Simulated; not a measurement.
Consider a periodic stack without vacuum, rock-salt TaN (0 0 1) on rock-salt PbS (0 0 1) (film strained to the substrate, started from cuts of the bulks and a machine-learned relaxation; slabs Pb6S6 and N12Ta12, both stoichiometric): substrate slab Pb6S6, film N12Ta12, surface cells [[1, 0], [1, 1]] and [[0, -1], [2, 1]], film strained by -3.8 and -3.8 %, outermost planes PbS/PbS and NTa/NTa as cut. Its start:

```
CELL_PARAMETERS angstrom
      4.24864     0.00000    -0.02195
      0.00000     4.24864    -0.00814
     -1.22153    -0.76329    33.50709
ATOMIC_POSITIONS crystal
  Pb 0.03545 0.02599 0.14974
  Pb 0.48935 0.52213 0.06163
  Pb 0.09012 0.04591 0.32573
  Pb 0.56149 0.53929 0.23989
  Pb 0.17407 0.03655 0.49960
  Pb 0.63034 0.54203 0.41593
  S  0.53333 0.52354 0.13952
  S  0.92599 0.98117 0.02545
  S  0.58952 0.54473 0.32325
  S  0.05852 0.03739 0.23011
  S  0.66511 0.54766 0.50371
  S  0.12806 0.04314 0.41301
  N  0.06000 0.73192 0.66856
  N  0.56020 0.23185 0.66858
  N  0.54025 0.72147 0.61025
  N  0.04037 0.22130 0.61026
  N  0.14282 0.72612 0.80925
  N  0.64196 0.22687 0.80926
  N  0.62344 0.71357 0.75301
  N  0.12336 0.21348 0.75304
  N  0.16245 0.71028 0.94808
  N  0.64575 0.22726 0.94804
  N  0.64001 0.71218 0.89371
  N  0.13533 0.20775 0.89389
  Ta 0.56143 0.73590 0.67961
  Ta 0.06167 0.23606 0.67956
  Ta 0.03823 0.71991 0.60436
  Ta 0.53871 0.22047 0.60438
  Ta 0.64979 0.73218 0.82149
  Ta 0.14852 0.23111 0.82143
  Ta 0.12194 0.70839 0.74062
  Ta 0.62180 0.20847 0.74062
  Ta 0.66668 0.72974 0.96151
  Ta 0.14946 0.21209 0.96168
  Ta 0.13262 0.70436 0.88195
  Ta 0.63003 0.20650 0.88195
```

The start was prepared with a machine-learned potential, and the result is one local minimum, with the in-plane cell held and forces under 0.04 eV/Å; the film can end far from its bulk form.

Calculation: PBE (plane waves to 420 eV, PAW). Scalar-relativistic, without spin–orbit coupling; the runs are not spin-polarised. Its k-point mesh 7×7×1, Fermi–Dirac width 0.05 eV.

Predict the relaxed interface.


| Quantity | Value |
|---|---|
| period | 33.94 Å |
| heights between the nearest atoms of the two slabs at the two interfaces | 2.11 and 2.11 Å |
| Pb–Ta contacts across the interfaces within 1.22 times the sum of covalent radii | 4, mean 3.21 Å |
| S–Ta contacts across the interfaces within 1.22 times the sum of covalent radii | 4, mean 2.59 Å |
